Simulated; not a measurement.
```
ZrO2
1.0
    5.18911     0.00000     0.00000
    0.00000     5.24183     0.00000
   -0.90380     0.00000     5.30253
Zr O
4 8
Direct
  0.27573   0.04385   0.21015
  0.72427   0.54385   0.28985
  0.72427   0.95615   0.78985
  0.27573   0.45615   0.71015
  0.06489   0.32617   0.35018
  0.93511   0.82617   0.14982
  0.93511   0.67383   0.64982
  0.06489   0.17383   0.85018
  0.45107   0.75675   0.47529
  0.54893   0.25675   0.02471
  0.54893   0.24325   0.52471
  0.45107   0.74325   0.97529
```

No spin polarisation.

Level of theory: PBE (PAW, scalar-relativistic without spin-orbit coupling), earlier PAW set. Γ-centred 5×5×5 mesh, Fermi–Dirac width 0.05 eV.

Question: Predict the band gap.

Answer: 3.66 eV.

Question: What smallest direct gap does the calculation give?

Answer: 3.72 eV.

Question: What width of the top valence band does the calculation give?

Answer: 0.68 eV.

Gaps are read on the SCF mesh and a high-symmetry path. Whether these cells are dynamically stable was not tested. The cell was made from HfO2 by this change: Hf → Zr.
